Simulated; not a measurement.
Mg2Ge under load (space group Immm), the program with r2SCAN with spin-orbit coupling, rigid bands. Condition of this run: uniaxial stress along [110] of 1 GPa (compression positive) (the target of the relaxation). Band gap 0.34 eV, N_c = 1.01e19 cm⁻³ and N_v = 1.11e19 cm⁻³ at 300 K, conductivity masses along z (a = (-0.02, 3.17, 3.19) Å; b = (3.17, -0.02, 3.19) Å; c = (3.16, 3.16, 0.00) Å) of 0.250 mₑ (electrons) and 0.464 mₑ (holes). Take k_BT = 0.02585 eV.

**Question.** What built-in voltage has an abrupt junction with N_A = 1e17 and N_D = 1e18 cm⁻³, all dopants ionised?

**Answer.** V_bi = E_g/e − (k_BT/e) ln(N_c N_v/(N_A N_D)) = 0.34 − 0.02585 × 7.02 = 0.16 V, for the computed gap.

**Question.** What thermal injection velocity √(2k_BT/πm) limits a ballistic channel along the direction named?

**Answer.** 1.08e7 cm/s for electrons and 7.90e6 cm/s for holes, a ratio of √(m_h/m_e) = 1.36, for dilute carriers.

**Question.** A film of it is 5 nm thick, with its normal along the direction named. Estimate the confinement energies in an infinite well.

**Answer.** ħ²π²/(2m t²) = 0.376 eV·nm²/(m/mₑ × t²) gives 60.2 meV for electrons and 32.4 meV for holes, so the gap would widen to about 0.43 eV. Finite barriers and nonparabolic bands lower this, and with several valleys or bands the heaviest mass along the normal sets the lowest level, not this average.

Rigid bands with the computed gap; masses take one relaxation time for all states.
